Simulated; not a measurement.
A computed series for ZnS: response to strain

The parent structure is ZnS in the zinc blende structure (space group F-43m, No. 216; a = 5.357 Å).

Strains are applied to the cell and any free atomic positions relax.

Method: PBEsol (PAW; 420 eV plane waves; spin-orbit coupling left out).

| isotropic strain (%) | pressure (GPa) |
|---|---|
| -3 | 8.8 |
| -1.5 | ? |
| -1 | 2.5 |
| 0 | 0.0 |
| 0.5 | -1.1 |
| 1 | -2.2 |
| 2 | -4.1 |
| 2.5 | -5.0 |
| 3 | -5.8 |

Q: Fit P = P₀ − Bδ + Cδ² with δ = (1 + ε)³ − 1 to the rows shown and predict the withheld row.

A: Least squares on the printed values gives P₀ = 0.0 GPa, B = 81.5 GPa, C = 210 GPa (largest residual 0.1 GPa); this predicts 4.1 GPa, and the run gives 3.9 GPa, 0.2 lower.

No phonon test of stability was made.
